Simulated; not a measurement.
Start of a relaxation of (ZnS)4/(ZnSe)4 wurtzite (10-10) superlattice on ZnSe (ZnS and ZnSe held in this type, which need not be the stable form):

```xyz
32
Lattice="4.0478 0.0000 0.0000 0.0000 6.6466 0.0000 0.0000 0.0000 26.8703" Properties=species:S:1:pos:R:3 pbc="T T T"
Zn     0.0000     0.0000     0.0000
S      0.0000     2.4991     0.0000
Zn     2.0239     3.3233     1.0708
S      2.0239     5.8225     1.0708
Zn     2.0239     0.0000     3.2124
S      2.0239     2.4991     3.2124
Zn     0.0000     3.3233     4.2832
S      0.0000     5.8225     4.2832
Zn     0.0000     0.0000     6.4248
S      0.0000     2.4991     6.4248
Zn     2.0239     3.3233     7.4957
S      2.0239     5.8225     7.4957
Zn     2.0239     0.0000     9.6373
S      2.0239     2.4991     9.6373
Zn     0.0000     3.3233    10.7081
S      0.0000     5.8225    10.7081
Zn     0.0000     0.0000    12.9473
Se     0.0000     2.4991    12.9473
Zn     2.0239     3.3233    14.1157
Se     2.0239     5.8225    14.1157
Zn     2.0239     0.0000    16.4524
Se     2.0239     2.4991    16.4524
Zn     0.0000     3.3233    17.6208
Se     0.0000     5.8225    17.6208
Zn     0.0000     0.0000    19.9576
Se     0.0000     2.4991    19.9576
Zn     2.0239     3.3233    21.1260
Se     2.0239     5.8225    21.1260
Zn     2.0239     0.0000    23.4627
Se     2.0239     2.4991    23.4627
Zn     0.0000     3.3233    24.6311
Se     0.0000     5.8225    24.6311
```

All values below come from PBE (plane waves to 420 eV, PAW). Scalar-relativistic, without spin–orbit coupling. Its k-point mesh 6×4×1, Fermi–Dirac width 0.01 eV.

Held fixed: cell quantities a, b, angles; free forces relaxed under 0.02 eV/Å.

Task: What does it relax into, and how much energy is released?

Result: The energy falls by 0.180 eV, and the end has space group Pmc2_1, which the start had and the run cannot lower.

```xyz
32
Lattice="4.0478 0.0000 0.0000 0.0000 6.6466 0.0000 0.0000 0.0000 26.8462" Properties=species:S:1:pos:R:3 pbc="T T T"
Zn     0.0000     0.0683     0.0276
S      0.0000     2.5037     0.0458
Zn     2.0239     3.3751     1.0571
S      2.0239     5.8282     1.0136
Zn     2.0239     0.0452     3.2148
S      2.0239     2.5044     3.2636
Zn     0.0000     3.3686     4.2743
S      0.0000     5.8266     4.2206
Zn     0.0000     0.0452     6.4242
S      0.0000     2.5033     6.4778
Zn     2.0239     3.3686     7.4837
S      2.0239     5.8277     7.4349
Zn     2.0239     0.0518     9.6414
S      2.0239     2.5049     9.6848
Zn     0.0000     3.3916    10.6708
S      0.0000     5.8271    10.6527
Zn     0.0000    -0.0441    12.8868
Se     0.0000     2.4612    12.9691
Zn     2.0239     3.3022    14.1267
Se     2.0239     5.7908    14.0791
Zn     2.0239    -0.0182    16.4183
Se     2.0239     2.4680    16.4583
Zn     0.0000     3.3065    17.6213
Se     0.0000     5.7931    17.5876
Zn     0.0000    -0.0168    19.9233
Se     0.0000     2.4698    19.9571
Zn     2.0239     3.3051    21.1263
Se     2.0239     5.7913    21.0863
Zn     2.0239    -0.0211    23.4179
Se     2.0239     2.4675    23.4656
Zn     0.0000     3.2793    24.6578
Se     0.0000     5.7845    24.5755
```
